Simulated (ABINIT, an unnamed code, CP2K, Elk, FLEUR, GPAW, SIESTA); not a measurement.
**a sheet of MgI2 (3 atoms in the cell) computed with different codes at matched settings**

Self-consistent single point.

```
CELL_PARAMETERS angstrom
      4.20082     0.00000     0.00000
     -2.10041     3.63802     0.00000
      0.00000     0.00000    17.33512
ATOMIC_POSITIONS crystal
  Mg 0.00000 0.00000 0.50000
  I  0.33333 0.66667 0.59620
  I  0.66667 0.33333 0.40381
```

Shared settings, as the unnamed code writes them: kpoints.mp_grid.grid = 9 9 1; scf.occupations.method = gaussian; scf.occupations.width = 0.136 eV. Potentials and cutoffs stand in the table.

```tsv
code	model	largest force (eV/Å)	gap on the mesh (eV)	cutoff
ABINIT	PBEsol, norm-conserving pseudopotentials (PseudoDojo nc-sr-04 PBEsol standard)	0.112	3.673	84 Ry
SIESTA	GGA PBEsol, numerical atomic orbitals DZP, PseudoDojo PBEsol standard norm-conserving potentials (rewritten from UPF to PSML)	0.099	3.938	grid 400 Ry
GPAW	PBEsol, GPAW PAW datasets PBEsol (made by gpaw-setup)	0.114	3.697	850 eV
Elk	PBEsol, all-electron FP-LAPW, Elk's shipped species files, default APW+lo basis	–	3.624	default
unnamed code	PBEsol, default PAW files made with PBE	0.118	3.677	default
CP2K	PBEsol, GPW, DZVP-MOLOPT-SR-GTH basis, GTH-PBE potentials (GTH_POTENTIALS)	0.109	3.650	grid 1000 Ry
FLEUR	PBEsol, all-electron FLAPW (FLEUR, film geometry), scalar-relativistic valence	–	3.678	Kmax 4.5 1/bohr
```

A dash marks a value that a program does not give, or that is left out as unsure.

Gaps are read on the mesh.

On the unnamed code's run: spin-orbit coupling is off.

The spread over the programs that give each value: gap on the mesh within 0.314 eV.

SIESTA and CP2K use small atom-centred bases, whose incompleteness enters pressures, forces and empty levels differently from a plane-wave cutoff. Elk and FLEUR treat all electrons, but the usual bases taken here (sphere radii, linearisation, local orbitals, empty states) were not tested for convergence, so the values are no reference for the others. In the gap, SIESTA (by 0.262) lies more than 0.12 eV from the median of the plane-wave programs. In the force vectors, CP2K (by 0.223) lies more than 0.08 eV/Å from the median of the plane-wave programs: its forces are of similar size but point the opposite way.

The starting cell was generated: these elements placed on a structure prototype, without a prior relaxation; it need not be a known phase or ordering of this composition. Its lattice was rescaled in the plane by a random factor within 2.5 % of one.

Keys are those of the unnamed code.
